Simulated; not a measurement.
Take CaAlSiH (space group P3m1, No. 156; a = 4.126 Å, c = 4.731 Å; a cell from a computed database, its experimental status unchecked) as the base.

One thing is altered: cell and atoms relaxed at a pressure of 5 GPa.

Levels (PAW): r2SCAN (500 eV, spin-orbit coupling left out); HSE06 (420 eV, no SOC).

The geometry is relaxed with r2SCAN.

| Property | Result |
|---|---|
| r2SCAN lowest conduction level above the VBM at special points | M 0.52 eV; K 0.86 eV; L 1.25 eV; Γ 1.77 eV |

What does HSE06 give at this geometry for the lowest conduction level above the VBM at special points?

The lowest conduction level above the VBM at special points changes from M 0.52 eV; K 0.86 eV; L 1.25 eV; Γ 1.77 eV to M 0.75 eV; K 1.18 eV; L 1.51 eV; Γ 2.05 eV.

Single points use the geometry relaxed with r2SCAN. Their cutoffs differ, which shifts pressures a little. HSE06 gaps are upper bounds (no full band path). The levels and masses belong to the bands next to the band gap. Load acts through the strain it causes; cell and atoms are relaxed under it. Whether these cells are dynamically stable was not tested. Competing high-pressure phases were not computed.
